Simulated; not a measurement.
**PbI2 under a change: isotropic strain +1.84 %**

Take PbI₂ in the CdI2 type structure (space group P-3m1, No. 164; a = 4.560 Å, c = 7.054 Å) as the base.

It is then changed as follows: an isotropic linear strain of +1.84 %, atoms relaxed at fixed cell.

The values are results of plane-wave PAW DFT at the r2SCAN+rVV10 level (unnamed code 500 eV), no SOC, not measurements. k-mesh 8×8×5 (Γ-centred); smearing 0.05 eV (Fermi–Dirac).

The volume per atom increases by 2.38 Å³ (42.34 Å³ → 44.72 Å³) and the space group remains P-3m1 (No. 164). The shortest interatomic distance increases by 0.040 bohr (6.115 bohr → 6.155 bohr) and the energy goes up by 5.1 meV/atom. The pressure (mean of the normal stresses, compression positive) goes from zero to -0.65 GPa and the band gap rises by 0.084 eV, from 2.58 eV to 2.67 eV. The gap character stays direct at A and the mean gap deformation potential ΔEg/Δln V comes out as +1.5 eV. The width of the top valence band shrinks by 0.25 eV (0.92 eV → 0.67 eV) and the electron mass changes from 1.3 mₑ along k, 0.24 mₑ across (at A) to 1.6 mₑ along k, 0.26 mₑ across (at A). The valley order (the lowest conduction-band minima on the path, energy above the VBM, named in the base's zone) comes out as A (0, 0, 1/2) 2.67 eV; M (1/2, 0, 0) 3.37 eV and the largest internal atomic displacement is 0.067 Å.

Final structure:

```xyz
3
Lattice="4.6438 0.0000 0.0000 -2.3219 4.0217 0.0000 0.0000 0.0000 7.1837" Properties=species:S:1:pos:R:3 pbc="T T T"
Pb     0.0000     0.0000     0.0000
I      0.0000     2.6811     1.8492
I      2.3219     1.3406     5.3345
```

Cost of the whole job for the changed cell (relaxation, final SCF and bands): around 90 core-seconds (rough).

With I and Pb present, leaving out spin-orbit coupling can change the band edges. Masses are band curvatures over ±0.01 Å⁻¹ around the edge. Along k means along the line from Γ to the band edge. Stability against distortions was not tested.
